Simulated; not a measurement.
Start from AlAs in the zinc blende structure (space group F-43m, No. 216; a = 5.6743 Å). Axes: x, y, z lie along the cube axes.

It is then changed as follows: tensor shear ε_xy = −1.81 % (engineering shear γ = -0.0362); the atoms relax in the strained cell.

Levels (PAW, earlier PAW set): PBEsol (420 eV, scalar-relativistic without spin-orbit coupling); r2SCAN (500 eV, spin-orbit coupling left out); HSE06 (420 eV, without spin-orbit coupling); PBEsol+SOC (420 eV, with spin-orbit coupling); HSE06+SOC (420 eV, spin-orbit coupling included).

One geometry, relaxed with PBEsol, under each level:

The valence-band top lists the three highest levels at Γ (Kramers pairs under SOC), from the VBM.

```csv
level,band gap,lowest conduction level above the VBM at special points,valence-band top at Γ,pressure
PBEsol,1.11 eV,X 1.11 eV; T 1.18 eV; Γ 1.71 eV; R 1.74 eV,"0.00, -0.17, -0.30 eV",0.02 GPa
r2SCAN,1.57 eV,X 1.57 eV; T 1.64 eV; Γ 2.43 eV; R 2.29 eV,–,0.11 GPa
HSE06,___,___,–,–
PBEsol+SOC,1.06 eV,X 1.06 eV; T 1.13 eV; Γ 1.66 eV; R 1.69 eV,"0.00, -0.18, -0.46 eV",0.02 GPa
HSE06+SOC,___,___,___,–
```

Problem. Give the withheld HSE06 and HSE06+SOC results.

Solution. 
- HSE06, band gap: 1.85 eV
- HSE06, lowest conduction level above the VBM at special points: X 1.85 eV; T 1.92 eV; Γ 2.68 eV
- HSE06+SOC, band gap: 1.79 eV
- HSE06+SOC, lowest conduction level above the VBM at special points: X 1.79 eV; T 1.86 eV; Γ 2.62 eV
- HSE06+SOC, valence-band top at Γ: 0.00, -0.19, -0.48 eV

Single points use the geometry relaxed with PBEsol. Their cutoffs differ, which shifts pressures a little. The hybrid gap comes from the SCF mesh plus the semilocal run's edge points and a few special points and is an upper bound. The spin-orbit shifts are approximate. Stability against distortions was not tested. k-point labels follow each cell's own Brillouin zone.
